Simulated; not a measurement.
For an idealised AlB2-type YSi2 with every silicon site filled (the real AlB2-type yttrium silicide has silicon vacancies), PBE-D3(BJ) (plane waves, PAW) gives:

```
Property              Value
------------------  -------
lattice constant a  4.055 Å
c axis length       3.886 Å
```

**Question.** What does r²SCAN+rVV10 (PAW) give for the same quantities?

**Answer.** 
- lattice constant a: 4.065 Å (increases by 0.2 %)
- lattice parameter c: 3.978 Å (grows by 2.4 %)

Changes are worked out from the printed values.

Unless a cell is named, each level is at its own relaxed cell (PBE-D3(BJ) 18.44, r²SCAN+rVV10 18.97 Å³/atom).

Caveats: the relaxation could not lower the start's symmetry, so the cell can be a saddle point above a distorted one (PBE-D3(BJ), r²SCAN+rVV10). The program's density-functional and Hartree–Fock values are scalar-relativistic unless marked +SOC, with PAW data made under PBE.

The program is a quantum-chemistry and plane-wave code.
